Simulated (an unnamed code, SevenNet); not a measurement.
For MgCN2 (R-3m, No. 166, 4 atoms in the cell; start mp-9166), the machine-learned potential SevenNet-0 (trained on PBE and PBE+U data) gives:

```
Item                   Result
-------------------  --------
lattice parameter a   3.299 Å
c axis length        14.259 Å
```

**Question.** What does PBEsol (PAW; the unnamed code) give for the same quantities?

**Answer.** 
- lattice constant a: 3.261 Å (drops by 1.2 %)
- lattice parameter c: 14.146 Å (falls by 0.8 %)

Changes are worked out from the printed values.

Unless a cell is named, each level is at its own relaxed cell (SevenNet-0 11.20, PBEsol 10.86 Å³/atom).

Caveats: the relaxation could not lower the start's symmetry, so the cell can be a saddle point above a distorted one (SevenNet-0, PBEsol). The unnamed code's density-functional and Hartree–Fock values are scalar-relativistic unless marked +SOC, with PAW data made under PBE.

A start named mp-… is a Materials Project structure, which need not be a measured phase.
